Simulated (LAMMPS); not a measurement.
Symmetric tilt boundaries about [1-10] in BN (zinc blende) at 0 K, each the lowest of many starting structures.

Method: classical force field (static), pair style tersoff, file BNC.tersoff, run in LAMMPS.

```json
[
 {"rotation (°)": "38.9", "energy": "4.16 J/m²", "Σ": "9", "excess volume": "0.31 Å", "plane": "(114)"},
 {"rotation (°)": "70.5", "energy": "4.34 J/m²", "Σ": "3", "excess volume": "0.43 Å", "plane": "(112)"},
 {"rotation (°)": "109", "energy": "0.000 J/m²", "Σ": "3", "plane": "(111)"}
]
```

Caution: the potential BNC.tersoff is fitted to single layers, not to bulk phases. It sees only nearest neighbours, which the (111) twin leaves as in the bulk, so the twin's zero energy comes from the potential's short range and isn't a property of real BN.

Caution: for some boundaries under three starts reached the lowest energy, so a lower structure may have been missed.

Caution: in zinc blende a boundary also has a polarity, which the axes of the two grains fix.
